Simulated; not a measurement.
Consider TiC in the rock salt structure (space group Fm-3m, No. 225; a = 4.328 Å; relaxed with 0.1 eV smearing). Axes: x, y, z lie along the cube axes.

Calculations: r2SCAN/PAW, scalar-relativistic without spin-orbit coupling.

Strains are applied to the cell, with its other strains held at zero, and any free atomic positions relax.

One change was made to it. Results:

```json
[
 {"quantity": "energy relative to the base (free energy F)", "base": "0 meV/atom", "after": "+4.0 meV/atom"}
]
```

Name the change that was made.
A) uniaxial strain ε_zz = −1.50 %
B) uniaxial strain ε_zz = −3.00 %
C) uniaxial strain ε_zz = −1.00 %
D) uniaxial strain ε_zz = −2.50 %
E) uniaxial strain ε_zz = −2.00 %

A, uniaxial strain ε_zz = −1.50 %. For comparison, the energy relative to the base in the other runs: uniaxial strain ε_zz = −3.00 % gives +17 meV/atom; uniaxial strain ε_zz = −2.00 % gives +7.2 meV/atom; uniaxial strain ε_zz = −2.50 % gives +11 meV/atom; uniaxial strain ε_zz = −1.00 % gives +1.7 meV/atom.

Stability against distortions was not tested. All final runs are without spin polarisation.
